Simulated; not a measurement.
An input (r2SCAN, scalar-relativistic without spin-orbit coupling):

Input:
```yaml
crystal:
  lattice:
    - [-1.5256193048, 1.5256193048, 3.725551033]
    - [1.5256193048, -1.5256193048, 3.725551033]
    - [1.5256193048, 1.5256193048, -3.725551033]
  atoms:
    - { symbol: Mo, position: [0, 0, 0] }
    - { symbol: Si, position: [0.3352978418, 0.3352978418, 0] }
    - { symbol: Si, position: [0.6647021582, 0.6647021582, 0] }
basis: { ecutwfc: 500, ecutrho_ratio: 4, xc_grid: 4, fft_grid_basis: typed }
kpoints: { mp_grid: { grid: [14, 14, 14] } }
hamiltonian:
  xc: r2scan
  dispersion: none
  pseudopotentials: { kind: paw }
scf: { occupations: { method: fermi_dirac, width: 0.05 }, convergence: { dr2_threshold: 0.0000000003 } }
relax: { f_tol: 0.005, max_steps: 50 }
output: { forces: true, stress: true }
checkpoint: { write: state.ck, write_every: 1000 }
```

Task: Which set-up lines will the program print for symmetry, k-points, plane waves at Γ and bands?

Result: Space group I4/mmm (ITA 139) with 16 operations, k-points 244 of 2744, 897 plane waves at Γ, 15 bands.

Task: And the final pressure?

Result: 43.57 GPa (compression positive).

Relaxations keep the symmetry of their start, so a distortion to a lower symmetry or another phase is not found. The cell may lie outside the range where this phase exists.
